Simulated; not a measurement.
## Alloy series in GaAs

Take GaAs in the zinc blende structure (space group F-43m, No. 216; a = 5.667 Å) as the base.

The other end (x = 1) is InAs in the zinc blende structure (space group F-43m, No. 216): 28.50 Å³/atom, gap 0.08 eV.

In replaces a fraction x of Ga; each row is one arrangement (x, atoms in the cell, starting space group or random), fully relaxed.

Levels (PAW): r2SCAN (500 eV, no SOC); HSE06 (420 eV, scalar-relativistic without spin-orbit coupling).

Band gaps by level, all at the geometries relaxed with r2SCAN:

```csv
case,r2SCAN,HSE06
base,0.96 eV,1.36 eV
"x(In) = 0.5, 4 atoms, P-4m2",0.30 eV,0.63 eV
"x(In) = 0.5, 8 atoms, Pmn2_1",0.34 eV,(withheld)
"x(In) = 0.75, 8 atoms, P-43m",0.21 eV,(withheld)
```

### Question
Some entries are withheld; estimate them.

### Answer

- x(In) = 0.5, 8 atoms, Pmn2_1, HSE06: 0.67 eV
- x(In) = 0.75, 8 atoms, P-43m, HSE06: 0.51 eV

Single points use the geometry relaxed with r2SCAN. Each cell is one ordered arrangement of few atoms, which overstates ordering effects compared with a random alloy. No phonon test of stability was made. The zero or small gap of InGaAs2, InAs and In3GaAs4 can change with the level of theory.
